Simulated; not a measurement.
Defect migration in spinel MgAl2O4: O vacancy, neutral cell. The step: a nearby O atom hops onto the vacant site; the atom moves 2.91 Å along (0.25, 0.25, -0.03) of the unit cell; the moving atom starts with neighbours Al at 1.93, 1.94 and 1.95; Mg at 1.96 Å and ends with Al at 1.93, 1.94 and 1.95; Mg at 1.96 Å. DFT values are from the program (plane-wave PAW, 420 eV unless said) in a cell of 56 host sites, spin-restricted, static, with no finite-size correction. The charge state is imposed; whether it is stable for some Fermi level was not computed. Forms of the defect that were not tried may lie lower. The Γ point alone is not converged in this small cell, as the two PBE rows show, so the r2SCAN barrier is to be compared with PBE's at the Γ point and is not a converged value. For the PBE band: the check of the saddle point's order was inconclusive, and it lies on a symmetry element of the cell, where a band can be held.

| Level | Forward barrier (eV) | Cost of the band or of the saddle's single point |
|---|---|---|
| CHGNet universal potential (has no charge state), its own band | 0.83 | - |
| PBE, the Γ point alone, band relaxed | 2.63 | about 8 core-minutes (a rough figure) |
| PBE, a 2×2×2 k-point mesh shifted by half a step, same geometries | 3.22 | around 40 core-seconds (rough) |
| r2SCAN at 500 eV, the Γ point alone, same geometries | ___ | around 26 core-seconds (rough) |

**Question.** Complete the blanks.

**Answer.** 
- r2SCAN at 500 eV, the Γ point alone, same geometries, Forward barrier (eV): 3.01

The program is a code for electronic structure.
